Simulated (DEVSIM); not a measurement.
System: Ru/ZrO2/p-GaAs capacitor, at 250 K.

```tsv
layer (left to right)	material	thickness (nm)	Na (cm⁻³)
1	ZrO2	9.10	-
2	GaAs	2400	7.5e16
```

Metal gate on the left, work function 4.7 eV. Fixed charge at the semiconductor interface 0 cm⁻² (in units of +e); no interface traps.

This is a model device: material constants are rounded textbook-type values typed into the input, and sizes, dopings and lifetimes were drawn at random. Values at 300 K; Nc and Nv go as T^1.5, mobilities as T to minus their exponent, the gap by Varshni's rule with the affinity fixed.

```tsv
parameter	ZrO2	GaAs
gap (eV)	5.7	1.424
affinity (eV)	2.6	4.07
permittivity	25	12.9
Nc (cm⁻³)	-	4.7e17
Nv (cm⁻³)	-	9e18
Varshni α (eV/K)	-	0.000541
Varshni β (K)	-	204
```

DEVSIM, 1D Poisson equation in equilibrium, Boltzmann statistics, complete ionisation; no quantum confinement or tunnelling. Metal contacts follow the ideal Schottky-Mott rule: no Fermi-level pinning, no interface dipoles.

Base results: flat-band voltage (V) -0.72; minimum of the low-frequency capacitance (μF/cm²) 0.0753; capacitance of the dielectric stack (μF/cm²) 2.43.

### Question
What follows from this one change: ZrO2 thickness 0.0091 → 0.0036 μm?

### Answer
flat-band voltage little changed (-0.72 V); minimum of the low-frequency capacitance little changed (0.0759 μF/cm²); capacitance of the dielectric stack 2.43 → 6.15 μF/cm².

### Question
What follows from this one change: substrate doping 7.5e+16 → 3.8e+15 cm^-3?

### Answer
flat-band voltage -0.72 → -0.65 V; minimum of the low-frequency capacitance 0.0753 → 0.0184 μF/cm²; capacitance of the dielectric stack little changed (2.43 μF/cm²).

### Question
What follows from this one change: temperature 250 → 500 K?

### Answer
flat-band voltage -0.72 → -0.46 V; minimum of the low-frequency capacitance 0.0753 → 0.0930 μF/cm²; capacitance of the dielectric stack little changed (2.43 μF/cm²).

### Question
What follows from this one change: interface trap density 0 → 3e+11 cm^-2 eV^-1?

### Answer
flat-band voltage -0.72 → -0.73 V; minimum of the low-frequency capacitance 0.0753 → 0.119 μF/cm²; capacitance of the dielectric stack little changed (2.43 μF/cm²).

### Question
What follows from this one change: gate work function 4.7 → 5 eV?

### Answer
flat-band voltage -0.72 → -0.42 V; minimum of the low-frequency capacitance little changed (0.0753 μF/cm²); capacitance of the dielectric stack little changed (2.43 μF/cm²).
